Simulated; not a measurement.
# Al4C3 (R-3m, No. 166)

Computed with r²SCAN (plane waves, PAW).

Settings: plane-wave cutoff 600 eV, 12×12×12 k mesh, scalar-relativistic PAW data made under PBE.

Cell (relaxed at this level):

```cif
data_C3Al4
_chemical_formula_sum 'Al4 C3'
_space_group_name_H-M_alt 'P 1'
_space_group_IT_number 1
_cell_length_a 8.53603
_cell_length_b 8.53603
_cell_length_c 8.53603
_cell_angle_alpha 22.544
_cell_angle_beta 22.544
_cell_angle_gamma 22.544
loop_
_space_group_symop_operation_xyz
  'x, y, z'
loop_
_atom_site_label
_atom_site_type_symbol
_atom_site_fract_x
_atom_site_fract_y
_atom_site_fract_z
_atom_site_occupancy
Al1 Al 0.86988 0.86988 0.86988 1
Al2 Al 0.13012 0.13012 0.13012 1
Al3 Al 0.70652 0.70652 0.70652 1
Al4 Al 0.29348 0.29348 0.29348 1
C1 C 0.78325 0.78325 0.78325 1
C2 C 0.21675 0.21675 0.21675 1
C3 C 0.00000 0.00000 0.00000 1
```

- Voigt–Reuss–Hill bulk modulus: 171 GPa
- Voigt–Reuss–Hill shear modulus (Hill average): 124 GPa
- Young modulus: 300 GPa
- Poisson ratio: 0.208

Elastic constants are with the ions relaxed.

Computed values are for the static lattice.

Computing time: very roughly 50 core-minutes.
